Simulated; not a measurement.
# PbTiO3, pressure series

Consider PbTiO3 in the cubic perovskite structure (space group Pm-3m, No. 221).

```xyz
5
Lattice="3.9665 0.0000 0.0000 0.0000 3.9665 0.0000 0.0000 0.0000 3.9665" Properties=species:S:1:pos:R:3 pbc="T T T"
Pb     0.0000     0.0000     0.0000
Ti     1.9833     1.9833     1.9833
O      0.0000     1.9833     1.9833
O      1.9833     1.9833     0.0000
O      1.9833     0.0000     1.9833
```

Cell and atoms are relaxed at each pressure.

Calculations: PBE, PAW, 420 eV (spin-orbit coupling left out), earlier PAW set.

Computed cases, in order: pressure −2 GPa; pressure −1 GPa; 0 GPa (base); pressure 3 GPa; pressure 15 GPa; pressure 30 GPa; pressure 50 GPa; pressure 75 GPa; pressure 100 GPa.

Task: Between which two neighbouring cases does the gap turn between direct and indirect?

Result: Between pressure 3 GPa (1.64 eV, indirect, X → Γ) and pressure 15 GPa (1.56 eV, direct at X). The whole series: pressure −2 GPa: 1.67 eV, indirect, X → Γ; pressure −1 GPa: 1.67 eV, indirect, X → Γ; 0 GPa (base): 1.66 eV, indirect, X → Γ; pressure 3 GPa: 1.64 eV, indirect, X → Γ; pressure 15 GPa: 1.56 eV, direct at X; pressure 30 GPa: 1.45 eV, direct at X; pressure 50 GPa: 1.28 eV, direct at X; pressure 75 GPa: 1.08 eV, direct at X; pressure 100 GPa: 0.87 eV, direct at X.

Spin-orbit coupling, missing from the scalar runs, can matter with Pb. Load acts through the strain it causes; cell and atoms are relaxed under it. Stability against distortions was not tested. Competing high-pressure phases were not computed. The final runs are not spin-polarised. Many cubic perovskites are stable only at high temperature; tilts and polar distortions were not tested. This is not the structure that PbTiO3 has at room temperature and ambient pressure.
